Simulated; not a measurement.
Cell and atoms of liquid or glassy (it is in mid-quench) C₄₄W₁₂: The frame is taken from the quench, at a set temperature of 2610 K (mean kinetic temperature of the ramp that ends there 3658 K), run with the CHGNet potential and a short-range wall. The volume is set by the preparation, not predicted. It is a model cell: composition and starting density were chosen by hand, and all elements were melted together. Levels lie close to the Fermi energy in this frame, and no moments were tried. The stretch lasted under a few ps.

```
CELL_PARAMETERS angstrom
      8.96600     0.00000     0.00000
      0.00000     8.96600     0.00000
      0.00000     0.00000     8.96600
ATOMIC_POSITIONS crystal
  C  0.18782 0.50135 0.97553
  C  0.26089 0.06746 0.05451
  C  0.60464 0.24569 0.77054
  C  0.64666 0.15622 0.14679
  C  0.31547 0.26027 0.84460
  C  0.25262 0.87779 0.48260
  C  0.64232 0.61927 0.20477
  C  0.92594 0.44474 0.39576
  C  0.20549 0.59527 0.12387
  C  0.79253 0.58178 0.27330
  C  0.25116 0.19352 0.97376
  C  0.90179 0.13052 0.43679
  C  0.39766 0.51139 0.62119
  C  0.00550 0.56121 0.37386
  C  0.32882 0.02764 0.53501
  C  0.90342 0.68668 0.24030
  C  0.11304 0.07069 0.75916
  C  0.25292 0.19064 0.47366
  C  0.14991 0.71238 0.57584
  C  0.52055 0.79593 0.39251
  C  0.94464 0.87503 0.06243
  C  0.34880 0.41456 0.91862
  C  0.84267 0.56770 0.76172
  C  0.32308 0.82837 0.02045
  C  0.28613 0.58771 0.54326
  C  0.43852 0.01441 0.65802
  C  0.67546 0.37185 0.35857
  C  0.02170 0.69537 0.30527
  C  0.48761 0.67143 0.31307
  C  0.72277 0.16041 0.81380
  C  0.76966 0.47311 0.37546
  C  0.80883 0.01720 0.41208
  C  0.34947 0.83831 0.87470
  C  0.89511 0.70044 0.78587
  C  0.25740 0.92167 0.12909
  C  0.04696 0.69534 0.73040
  C  0.98501 0.14055 0.86023
  C  0.45758 0.96298 0.81334
  C  0.02459 0.19190 0.49148
  C  0.62834 0.78836 0.08767
  C  0.64947 0.25450 0.25335
  C  0.82684 0.42013 0.72408
  C  0.83874 0.77685 0.11039
  C  0.87915 0.19850 0.78149
  W  0.44650 0.58824 0.07793
  W  0.26671 0.65045 0.79122
  W  0.58244 0.48199 0.76247
  W  0.56431 0.98753 0.46202
  W  0.50911 0.24386 0.98963
  W  0.68898 0.94699 0.95644
  W  0.07692 0.28771 0.69165
  W  0.76087 0.28609 0.56666
  W  0.06394 0.90889 0.89434
  W  0.24960 0.72679 0.32353
  W  0.42932 0.26984 0.60448
  W  0.17545 0.41462 0.42438
```

All values below come from PBE, scalar-relativistic without spin-orbit coupling (plane waves to 420 eV, PAW). Sampling: one k-point at (1/4, 1/4, 1/4); Fermi-Dirac width 0.1 eV; no spin polarisation. One k-point is coarse where levels lie close to the Fermi energy, as here: forces can move by some tenths of an eV/Å on a denser mesh.

What static pressure (without the ions' kinetic part) does the frame have on this sampling and cutoff?

-57.9 kbar

Give the DFT forces beside those of the CHGNet potential, and the mean absolute difference of the components.


| atom | Fx | Fy | Fz | Fx CHGNet | Fy CHGNet | Fz CHGNet |
|---|---|---|---|---|---|---|
| C1 | 2.82 | 2.76 | 2.37 | 3.58 | 2.56 | 2.22 |
| C2 | -1.22 | 0.45 | -0.03 | -1.12 | 0.35 | 0.86 |
| C3 | -1.48 | 2.02 | -0.64 | -0.55 | 0.86 | -0.93 |
| C4 | 0.00 | -1.49 | -0.05 | 0.35 | -1.75 | -0.87 |
| C5 | -1.46 | 2.74 | -0.09 | -0.86 | 2.25 | -0.18 |
| C6 | 0.48 | 1.83 | 1.47 | 0.48 | 2.18 | 1.36 |
| C7 | -2.19 | 1.70 | -0.71 | -1.84 | 2.51 | -0.06 |
| C8 | 2.39 | -2.24 | 2.45 | 0.03 | -4.05 | 2.97 |
| C9 | 1.50 | -3.02 | -3.35 | 0.70 | -2.89 | -3.48 |
| C10 | -7.16 | 3.95 | -2.52 | -7.48 | 4.30 | -4.78 |
| C11 | 2.34 | -3.96 | 2.29 | 1.06 | -3.43 | 1.77 |
| C12 | -0.58 | -2.85 | -1.00 | -0.61 | -2.52 | -0.95 |
| C13 | 1.03 | 0.65 | 0.87 | 0.25 | 0.27 | 0.67 |
| C14 | 5.64 | 0.32 | 2.08 | 6.38 | -0.18 | 2.94 |
| C15 | -2.19 | -1.75 | -1.16 | -2.58 | -0.35 | -1.23 |
| C16 | -12.40 | 1.25 | -7.52 | -13.32 | 1.90 | -8.60 |
| C17 | -1.42 | 1.74 | -0.21 | -0.62 | 1.55 | -0.13 |
| C18 | 0.22 | -1.07 | 0.71 | 0.53 | -0.97 | 1.63 |
| C19 | 2.53 | 1.05 | 1.58 | 2.01 | -0.25 | 1.16 |
| C20 | -0.68 | -1.41 | -0.36 | -0.35 | -1.01 | -0.58 |
| C21 | -5.00 | -0.86 | 0.88 | -3.44 | -0.23 | 0.18 |
| C22 | -1.26 | 1.60 | 0.33 | -0.91 | 1.68 | -0.48 |
| C23 | -3.09 | -3.49 | 0.12 | -3.40 | -2.50 | 0.31 |
| C24 | -0.40 | -2.02 | 2.53 | -0.72 | -2.45 | 3.25 |
| C25 | -2.95 | 0.22 | -1.25 | -2.51 | 0.91 | -0.20 |
| C26 | 0.46 | 0.64 | 0.38 | 0.93 | -0.13 | 1.71 |
| C27 | -7.26 | -11.41 | -1.27 | -7.07 | -9.43 | -2.24 |
| C28 | 7.93 | 1.30 | 4.42 | 8.77 | 0.67 | 4.67 |
| C29 | 1.92 | -0.05 | -1.67 | 2.64 | -1.27 | -1.76 |
| C30 | 1.95 | -1.74 | -0.05 | 1.55 | -1.03 | 0.82 |
| C31 | 5.71 | 3.63 | -0.13 | 7.23 | 3.43 | 2.30 |
| C32 | -1.89 | 1.62 | 1.45 | -2.21 | 1.17 | 1.46 |
| C33 | 2.39 | 3.58 | -3.81 | 2.11 | 3.16 | -3.44 |
| C34 | 2.75 | 2.25 | -0.74 | 2.62 | 1.11 | -1.00 |
| C35 | 0.26 | 1.27 | -0.92 | 0.47 | 2.46 | -2.23 |
| C36 | 2.23 | 2.08 | -0.95 | 2.87 | 2.08 | -0.34 |
| C37 | 5.08 | -3.90 | 0.80 | 4.14 | -3.29 | 1.42 |
| C38 | 0.54 | -2.07 | -0.30 | 0.31 | -0.96 | -0.37 |
| C39 | 2.33 | 1.95 | 1.96 | 1.74 | 2.27 | 0.77 |
| C40 | 1.45 | -3.28 | 0.37 | 2.21 | -2.89 | 0.70 |
| C41 | 0.00 | 2.51 | 1.04 | 0.08 | 2.15 | 1.19 |
| C42 | 0.91 | 4.44 | 0.42 | 1.54 | 3.93 | 0.70 |
| C43 | 2.27 | 2.91 | 0.37 | 0.61 | 2.00 | 0.64 |
| C44 | -5.47 | 0.49 | 0.45 | -5.38 | 0.65 | -1.23 |
| W45 | -0.59 | 0.50 | -0.13 | -0.99 | 0.85 | -0.92 |
| W46 | -0.56 | -2.75 | 0.66 | -0.79 | -2.62 | 0.44 |
| W47 | -0.71 | -0.11 | 0.82 | -0.83 | -0.33 | 1.22 |
| W48 | 1.70 | 2.19 | 0.33 | 1.08 | 1.87 | 0.16 |
| W49 | -0.25 | 1.24 | -2.97 | -0.37 | 0.18 | -1.72 |
| W50 | 0.15 | 1.58 | 1.00 | -0.84 | 1.93 | 1.34 |
| W51 | 0.41 | -1.27 | -1.36 | 0.84 | -0.04 | -1.49 |
| W52 | -1.87 | -0.94 | -0.50 | -1.09 | -1.88 | -0.90 |
| W53 | 2.27 | -1.64 | -1.64 | 2.54 | -2.49 | -0.50 |
| W54 | 0.14 | 0.10 | 0.29 | 0.85 | 0.02 | -0.82 |
| W55 | 0.79 | -0.50 | 1.76 | -1.02 | -0.96 | 1.26 |
| W56 | -0.51 | -2.75 | 1.17 | 0.42 | -1.36 | 1.31 |
(forces in eV/Å)
Mean absolute difference 0.607 eV/Å against an r.m.s. DFT component of 2.63 eV/Å.
